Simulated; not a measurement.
**A computed series for YN: response to strain**

Base system: YN in the rock salt structure (space group Fm-3m, No. 225).

```
YN
1.0
    0.00000     2.42808     2.42808
    2.42808     0.00000     2.42808
    2.42808     2.42808     0.00000
N Y
1 1
Direct
  0.00000   0.00000   0.00000
  0.50000   0.50000   0.50000
```

Cartesian axes are those of the cell as printed.

Strains are applied to the cell and any free atomic positions relax; under biaxial strain the out-of-plane vector relaxes too; under stress the whole cell relaxes.

All numbers come from PBEsol, PAW, 420 eV (scalar-relativistic without spin-orbit coupling).

| case | band gap | space group | volume per atom |
|---|---|---|---|
| base | 0.08 eV | Fm-3m (No. 225) | 14.31 Å³ |
| biaxial strain −1.64 %, plane normal [001], relaxed out of plane | zero | I4/mmm (No. 139) | [?] |
| biaxial strain −0.63 %, plane normal [001], relaxed out of plane | zero | I4/mmm (No. 139) | [?] |
| isotropic strain −3.00 % | zero | Fm-3m (No. 225) | 13.06 Å³ |
| isotropic strain −2.05 % | zero | Fm-3m (No. 225) | 13.45 Å³ |
| isotropic strain +0.99 % | [?] | Fm-3m (No. 225) | 14.74 Å³ |
| uniaxial strain ε_yy = +0.80 % | 0.07 eV | I4/mmm (No. 139) | 14.43 Å³ |
| uniaxial strain ε_zz = −1.45 % | zero | I4/mmm (No. 139) | 14.11 Å³ |
| tensor shear ε_xz = −1.77 % | zero | Immm (No. 71) | 14.31 Å³ |
| uniaxial stress, 8 GPa tension along z | zero | I4/mmm (No. 139) | [?] |

Problem. Some entries are withheld; estimate them.

Solution. 
- biaxial strain −1.64 %, plane normal [001], relaxed out of plane, volume per atom: 13.96 Å³
- biaxial strain −0.63 %, plane normal [001], relaxed out of plane, volume per atom: 14.18 Å³
- isotropic strain +0.99 %, band gap: 0.13 eV
- uniaxial stress, 8 GPa tension along z, volume per atom: 14.59 Å³

A case with no gap was solved on a k-mesh chosen for an insulator, which is coarse for it. Beyond what the load breaks, stability against distortions was not tested. All final runs are without spin polarisation. Gaps under 0.05 eV, about the width of the smearing, are given as zero. The zero or small gap of YN can change with the level of theory.
